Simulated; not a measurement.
N on the 1x1 (101) surface of tetragonal ZrO2 (a metastable polymorph) (cut with top plane O), one in a 2x1 cell, energies for each (46.4 Å²). Energies are against ½ N2(g), without zero-point or thermal terms; each row is named by its start (#2, #3: further inequivalent places of a kind).

Level of theory: PBE (plane waves to 420 eV, PAW).

Set-up: 37 atoms, 7.6 Å thick at the start under the adsorbate (thin: gaps and levels are the slab's own); mesh 3x3x1; 0.01 eV smearing; dipole correction on; 16 atoms held, the rest relaxed; each run with such symmetry as its start has; spin-polarised, no spin-orbit, no U, no dispersion correction.

A negative adsorption energy means that the adsorbate is more stable on the surface than in its reference. Starts that drift may end in the same place. Heights count from the host atoms within 0.3 Å of the top one.

```json
[
 {"starting site": "top O (the adsorbate paired with a surface O atom)", "E_ads (eV)": "3.49", "height (Å)": "0.45", "nearest host atom (Å)": "O 1.37", "bonded to": "O + Zr", "change of the vacuum step (eV)": "0.75", "lateral drift (Å)": "0.7", "moment (μB)": "1.0"},
 {"starting site": "top O #2 (the adsorbate paired with a surface O atom)", "E_ads (eV)": "3.71", "height (Å)": "0.72", "nearest host atom (Å)": "O 1.38", "bonded to": "O + 2 Zr", "change of the vacuum step (eV)": "0.11", "lateral drift (Å)": "0.8", "moment (μB)": "1.0"},
 {"starting site": "top Zr", "E_ads (eV)": "5.21", "height (Å)": "2.04", "nearest host atom (Å)": "Zr 2.71", "bonded to": "Zr", "change of the vacuum step (eV)": "0.05", "lateral drift (Å)": "0.2", "moment (μB)": "3.0"},
 {"starting site": "over Zr at depth 1.0 Å", "E_ads (eV)": "5.12", "height (Å)": "1.66", "nearest host atom (Å)": "Zr 2.53", "bonded to": "Zr", "change of the vacuum step (eV)": "0.01", "lateral drift (Å)": "0.2", "moment (μB)": "3.0"},
 {"starting site": "over O at depth 1.5 Å (the adsorbate is not bonded to the surface)", "E_ads (eV)": "5.24", "height (Å)": "2.11", "nearest host atom (Å)": "O 3.04", "bonded to": "none within bonding distance", "change of the vacuum step (eV)": "0.07", "lateral drift (Å)": "0.1", "moment (μB)": "3.0"},
 {"starting site": "hollow beside Zr", "E_ads (eV)": "5.21", "height (Å)": "2.06", "nearest host atom (Å)": "Zr 2.74", "bonded to": "Zr", "change of the vacuum step (eV)": "0.05", "lateral drift (Å)": "1.2", "moment (μB)": "3.0"},
 {"starting site": "hollow O-O-O-Zr-Zr over O at depth 1.8 Å (the adsorbate is not bonded to the surface)", "E_ads (eV)": "5.25", "height (Å)": "2.73", "nearest host atom (Å)": "O 3.22", "bonded to": "none within bonding distance", "change of the vacuum step (eV)": "0.12", "lateral drift (Å)": "0.6", "moment (μB)": "3.0"},
 {"starting site": "bridge O-Zr (span 2.0 Å)", "E_ads (eV)": "5.21", "height (Å)": "2.01", "nearest host atom (Å)": "Zr 2.69", "bonded to": "Zr", "change of the vacuum step (eV)": "0.04", "lateral drift (Å)": "0.9", "moment (μB)": "3.0"},
 {"starting site": "bridge O-O (span 4.1 Å)", "E_ads (eV)": "5.11", "height (Å)": "1.65", "nearest host atom (Å)": "Zr 2.52", "bonded to": "Zr", "change of the vacuum step (eV)": "0.01", "lateral drift (Å)": "1.0", "moment (μB)": "3.0"}
]
```
